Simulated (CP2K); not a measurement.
Band structure of AgGaSe₂ (I-42d, 8 atoms in the cell).

```xyz
8
Lattice="6.7938 0.0000 0.0000 1.6656 6.5865 0.0000 -4.2297 -3.2932 4.1737" Properties=species:S:1:pos:R:3 pbc="T T T"
Ga     4.2297     3.2932     0.0000
Ga     0.8328     3.2932     2.0869
Ag     0.0000     0.0000     0.0000
Ag     3.3969     0.0000     2.0869
Se     5.3897     3.9848     1.9199
Se     1.9928     3.9848     0.1669
Se     0.9549     0.9550     2.2538
Se     0.1221    -2.3382     4.0068
```

Computed with PBE, GPW, DZVP-MOLOPT-SR-GTH basis, GTH-PBE potentials (GTH_POTENTIALS) in CP2K.

Settings: CUTOFF = 600 Ry; REL_CUTOFF = 50 Ry; SMEAR/METHOD = FERMI_DIRAC; ELECTRONIC_TEMPERATURE = 232.09 K; KPOINTS/SCHEME = MONKHORST-PACK 3 3 3; XC_FUNCTIONAL = PBE; Ga/BASIS_SET = DZVP-MOLOPT-SR-GTH-q13; Ga/POTENTIAL = GTH-PBE-q13; Ag/BASIS_SET = DZVP-MOLOPT-SR-GTH-q11; Ag/POTENTIAL = GTH-PBE-q11; Se/BASIS_SET = DZVP-MOLOPT-SR-GTH-q6; Se/POTENTIAL = GTH-PBE-q6; METHOD = GPW; EPS_DEFAULT = 1e-10.

The starting cell has typed, rounded lattice constants, without a prior relaxation at this level. Its lattice was rescaled by a random factor within 2.5 % of one. The selenium positions are unrelaxed too: the largest force is 0.85 eV/Å and the pressure 7.8 GPa, so the gap is that of this strained cell, not of relaxed AgGaSe₂. Values carry the incompleteness of an atom-centred basis.

### Question
Predict the gap along the standard path and the places of the band edges.

### Answer
The gap along the path is 0.70 eV, direct at Γ to within 0.01 eV.

Levels in eV from the top of the valence band on the SCF mesh, bands 33 to 37:
```
point     33     34     35     36    37
-----  -----  -----  -----  -----  ----
Γ      -1.94  -0.26  -0.26   0.00  0.70
X      -0.86  -0.86  -0.53  -0.53  1.99
Y      -0.94  -0.94  -0.63  -0.63  2.26
S      -1.68  -1.54  -0.69  -0.29  2.63
Z      -1.39  -1.39  -0.90  -0.90  2.85
S1     -1.68  -1.54  -0.69  -0.29  2.63
N      -1.60  -1.53  -0.78  -0.41  2.71
P      -0.95  -0.95  -0.72  -0.72  2.44
Y1     -0.94  -0.94  -0.63  -0.63  2.26
```

Higher empty bands are left out: an atom-centred basis made for the valence describes them poorly.
